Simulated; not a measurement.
Surface: Si(111) 1x1 surface, 6 top atoms, 3 bilayers, bottom bilayer H-capped and fixed, every top atom capped by H; cell 11.5 x 6.6 Å; about 7 Å thick over the host's atoms, 18 atoms held. The numbers are results of PBE-D3(BJ) (plane waves to 420 eV, PAW), not measurements. k mesh 1 x 2 x 1. The slab states were run without spin polarisation. A thicker slab, a larger cell or a denser mesh can move such energies by a tenth of an eV or more. Energies are static: no zero-point or thermal part. Each state was relaxed from one prepared geometry.

One HF a cell is brought to Si(111):H. Relaxed result near the molecule:

```csv
atom,x (Å),y (Å),z (Å)
H(31),5.738,3.366,11.016
Si(33),9.589,3.352,9.458
H(46),7.670,0.007,11.019
H(47),9.649,3.390,10.975
F(p0),7.889,2.347,12.480
H(p1),8.555,2.758,11.950
```

### Question
What is the adsorption energy against the free HF and the slab before, and how much of it is dispersion?

### Answer
-0.17 eV (negative: bound); the D3 term gives -0.08 eV of it. Its closest contacts to the rest of the cell: H(p1)...H(47) 1.60 Å, F(p0)...H(47) 2.54 Å, H(p1)...Si(33) 2.76 Å.
